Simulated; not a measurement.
```
CELL_PARAMETERS angstrom
      2.55782     0.00000     0.00000
     -1.27891     2.21513     0.00000
      0.00000     0.00000    21.04405
ATOMIC_POSITIONS crystal
  B  0.00000 0.00000 0.99989
  N  0.00000 0.00000 0.07513
  B  0.66667 0.33333 0.10008
  N  0.66667 0.33333 0.17469
  B  0.33333 0.66667 0.19952
  N  0.33333 0.66667 0.27416
  B  0.00000 0.00000 0.29920
  N  0.00000 0.00000 0.37442
  B  0.33333 0.66667 0.39960
  N  0.33333 0.66667 0.47476
  B  0.00000 0.00000 0.49995
  N  0.00000 0.00000 0.57511
  B  0.33333 0.66667 0.60030
  N  0.33333 0.66667 0.67546
  B  0.00000 0.00000 0.70065
  N  0.00000 0.00000 0.77582
  B  0.33333 0.66667 0.80079
  N  0.33333 0.66667 0.87539
  B  0.66667 0.33333 0.90023
  N  0.66667 0.33333 0.97486
```

Level of theory: PBE (plane waves to 420 eV, PAW). Scalar-relativistic, without spin–orbit coupling; PBE gaps are too small against experiment. Its k-point mesh 9×9×2, Fermi–Dirac width 0.01 eV.

Problem. Which polytype is this, and how does it compare with the cubic form?

Solution. BN 10H (hcchhhhhcc), stacking ACBABABABC, hexagonality 60 %, space group P3m1 (a stacking that need not occur in nature); +9.7 meV/atom against 3C, layer spacing over a = 0.8227 (ideal 0.8165).
